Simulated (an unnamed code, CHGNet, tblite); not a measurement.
**Ladder of methods for the lattice parameter c of tetragonal perovskite PbTiO₃**

Reference value: 4.155 Å (measured, 0 K, extrapolated to 0 K; as tabulated in Zhang et al. (2017), arXiv:1702.04817).

### Question
Put these levels in order of the lattice parameter c that they give for tetragonal perovskite PbTiO₃, smallest first: CHGNet-r²SCAN, GFN1-xTB (tblite), PBE+SOC (unnamed code), r²SCAN-D4 (unnamed code).

### Answer
GFN1-xTB (4.102 Å), CHGNet-r²SCAN (4.252 Å), r²SCAN-D4 (4.355 Å), PBE+SOC (4.796 Å)

Differences against the reference: GFN1-xTB -1.28 %, CHGNet-r²SCAN +2.33 %, PBE+SOC +15.4 %, r²SCAN-D4 +4.81 %.

The measured value isn't corrected to a static lattice, so vibrations enter the comparison.  Density-functional levels without +SOC have no spin–orbit coupling. GFN1-xTB: the method was fitted mainly to molecules. GFN1-xTB: the run uses a supercell at the zone centre in place of a k mesh. PBE+SOC: the cell is over a tenth larger than the published one: PBE is known to exaggerate the tetragonal distortion of PbTiO₃ (supertetragonality), and the run stayed in the tetragonal phase (P4mm). Cutoffs differ between the levels. The unnamed code's density-functional and Hartree–Fock values are scalar-relativistic unless marked +SOC, with PAW data made under PBE.

Machine-learned potentials (CHGNet-r²SCAN) are trained on DFT data: a solid inside that data is no test of them.

Differences are worked out from the printed values.
